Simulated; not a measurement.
KMgF3, response to strain

Start from KMgF$_{3}$ in the cubic perovskite structure (space group Pm-3m, No. 221; a = 3.991 Å). Axes: x, y, z lie along the cube axes.

Strains are applied to the cell and any free atomic positions relax; under biaxial strain the out-of-plane vector relaxes too.

Method: PBEsol (PAW; 420 eV plane waves; no spin-orbit coupling).

Notes on the quantities. energy relative to the base: free energy F.

```json
[
 {"variant": "base", "smallest direct gap": "7.44 eV", "band gap": "7.12 eV", "energy relative to the base": "0 meV/atom"},
 {"variant": "biaxial strain −2.50 %, plane normal [111], relaxed out of plane", "smallest direct gap": "7.61 eV", "band gap": "7.34 eV", "energy relative to the base": "+7.8 meV/atom"},
 {"variant": "biaxial strain −2.00 %, plane normal [111], relaxed out of plane", "smallest direct gap": "7.58 eV", "band gap": "7.30 eV", "energy relative to the base": "+5.0 meV/atom"},
 {"variant": "biaxial strain −1.50 %, plane normal [111], relaxed out of plane", "smallest direct gap": "7.55 eV", "band gap": "7.25 eV", "energy relative to the base": "+2.8 meV/atom"},
 {"variant": "biaxial strain −1.00 %, plane normal [111], relaxed out of plane", "smallest direct gap": "7.51 eV", "band gap": "7.21 eV", "energy relative to the base": "+1.2 meV/atom"},
 {"variant": "biaxial strain −0.50 %, plane normal [111], relaxed out of plane", "smallest direct gap": "(withheld)", "band gap": "(withheld)", "energy relative to the base": "(withheld)"}
]
```

**Question.** What belongs in the blanks?

**Answer.** 
- biaxial strain −0.50 %, plane normal [111], relaxed out of plane, smallest direct gap: 7.48 eV
- biaxial strain −0.50 %, plane normal [111], relaxed out of plane, band gap: 7.16 eV
- biaxial strain −0.50 %, plane normal [111], relaxed out of plane, energy relative to the base: +0.3 meV/atom

No phonon test of stability was made.
